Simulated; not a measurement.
Reference: ScIr3 (Pm-3m), PBEsol, DFPT electron-phonon coupling, linearised Boltzmann equation (plane waves, PAW, scalar-relativistic); geometry: relaxed with this functional, without spin-orbit coupling.

```
Ir3Sc
1.0
    3.89596     0.00000     0.00000
    0.00000     3.89596     0.00000
    0.00000     0.00000     3.89596
Sc Ir
1 3
Direct
  0.00000   0.00000   0.00000
  0.00000   0.50000   0.50000
  0.50000   0.00000   0.50000
  0.50000   0.50000   0.00000
```

* **resistivity at 300 K**: 18.6 μΩ·cm

Q: Replace Sc by Zr on the same sites and relax. What happens?

A: ZrIr₃ (Pm-3m): volume per atom 14.8 to 15.2 Å³; resistivity at 300 K falls (18.6 μΩ·cm to 10.1 μΩ·cm).

Q: Replace Ir by Pt on the same sites and relax. What happens?

A: ScPt3 (Pm-3m): volume per atom 14.8 to 15.4 Å³; resistivity at 300 K falls (18.6 μΩ·cm to 14.2 μΩ·cm).

Q: Replace Ir by In on the same sites and relax. What happens?

A: ScIn₃ (Pm-3m): volume per atom 14.8 to 22.1 Å³; resistivity at 300 K falls (18.6 μΩ·cm to 14.1 μΩ·cm).

Moves up to 14 % count as about the same. Metals; harmonic phonons alone scatter; means over directions. Halving the electron mesh moves these values by up to 10 %; q meshes are mostly untested. Spin-orbit coupling is left out.

Formula and space group known from diffraction (Crystallography Open Database), not checked to be the room-temperature form: ScIn3 (Pm-3m), ScPt3 (Pm-3m), ZrIr3 (Pm-3m). Computed structure with no diffraction record at hand here (it may be known, metastable or hypothetical): ScIr3 (Pm-3m). The missing spin-orbit coupling matters most for ScIr3 (Pm-3m), ScPt3 (Pm-3m), ZrIr3 (Pm-3m).
